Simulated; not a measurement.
We consider cubic perovskite PbTiO3 (cubic high-temperature phase), described by r²SCAN+rVV10 (PAW).

Numerical settings: plane-wave cutoff 560 eV, 8×8×8 k mesh, Fermi–Dirac smearing 0.01 eV, no spin polarisation, scalar-relativistic PAW data made under PBE.

Cell (relaxed at this level):

```yaml
crystal:
  lattice:
    - [3.92399, 0.00000, 0.00000]
    - [0.00000, 3.92399, 0.00000]
    - [0.00000, 0.00000, 3.92399]
  atoms:
    - { symbol: Ti, position: [0.50000, 0.50000, 0.50000] }
    - { symbol: Pb, position: [0.00000, 0.00000, 0.00000] }
    - { symbol: O, position: [0.50000, 0.00000, 0.50000] }
    - { symbol: O, position: [0.00000, 0.50000, 0.50000] }
    - { symbol: O, position: [0.50000, 0.50000, 0.00000] }
```

What does this level give for the bulk modulus B0, band gap, Γ–Γ gap and pressure derivative B′ of the bulk modulus?


- bulk modulus B0: 198 GPa
- band gap: 1.90 eV
- Γ–Γ gap: 3.05 eV
- pressure derivative B′ of the bulk modulus: 4.4

Note: the relaxation could not lower the start's symmetry, so the cell can be a saddle point above a distorted one.

Spin–orbit coupling is not included; with these elements it can move the gap by several tenths of an eV or more.

Computed values are for the static lattice.

The result took very roughly 2.2 core-minutes.
